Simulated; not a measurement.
Consider the following.

```
CELL_PARAMETERS angstrom
      0.00000     3.13945     3.13945
      3.31620     0.00000     3.13945
      3.31620     3.13945     0.00000
ATOMIC_POSITIONS crystal
  Si 0.00000 0.00000 0.00000
  Mg 0.25000 0.25000 0.25000
  Mg 0.75000 0.75000 0.75000
```

No spin polarisation.

A single point on Mg2Si with a change (uniaxial stress, 5 GPa tension along x), its geometry relaxed with PBEsol.

Calculations: r2SCAN/PAW, no spin-orbit coupling. Γ-centred 13×13×13 mesh, Fermi–Dirac width 0.05 eV.

Question: Estimate the electron mass.

Answer: 0.21 mₑ along x, 0.53 mₑ along y, 0.19 mₑ along z (at X).

Question: What is the computed band gap?

Answer: 0.31 eV.

Question: Predict the gap character.

Answer: Indirect, Γ → X.

Single points use the geometry relaxed with PBEsol. Load acts through the strain it causes; cell and atoms are relaxed under it. Effective masses come from finite differences of ±0.01 Å⁻¹. Beyond what the load breaks, stability against distortions was not tested. The cell was made from Mg₂Si (space group Fm-3m, No. 225) by this change: uniaxial stress, 5 GPa tension along x.
